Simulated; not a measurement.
**(GaSb)1/(InAs)1 zinc blende (001) superlattice on GaSb**

A (001) superlattice of 1 double layers of GaSb and 1 of InAs (both in the zinc blende type), in-plane lattice that of GaSb; the cell holds Ga1Sb1In1As1; its two interfaces are unlike, and offsets are their mean.

These are PBE (plane waves to 420 eV, PAW) values and carry that method's errors. Scalar-relativistic, without spin–orbit coupling; with elements this heavy it can move edges by tenths of an eV. Its k-point mesh 7×7×5, Fermi–Dirac width 0.01 eV.

period: 6.20 Å
in-plane lattice vector: 4.400 Å
strain of bulk InAs held on this lattice, in plane and along the normal: +0.57 %, then -0.71 %
PBE gap of the superlattice over the mesh and listed points off it: 0.06 eV (an upper bound: the highest valence level found is at the mesh point next to Γ, the lowest conduction level at Γ, and a finer mesh could narrow or close the gap; PBE inverts the bands at Γ: the s-like level that normally forms the conduction edge lies filled below the anion p-like levels, so this gap parts p-like levels and isn't the usual s–p gap)

```
CELL_PARAMETERS angstrom
      4.39963     0.00000     0.00000
      0.00000     4.39963     0.00000
      0.00000     0.00000     6.19735
ATOMIC_POSITIONS crystal
  Ga 0.00000 0.00000 0.98486
  Sb 0.50000 0.00000 0.23174
  In 0.50000 0.50000 0.51771
  As 0.00000 0.50000 0.76774
```
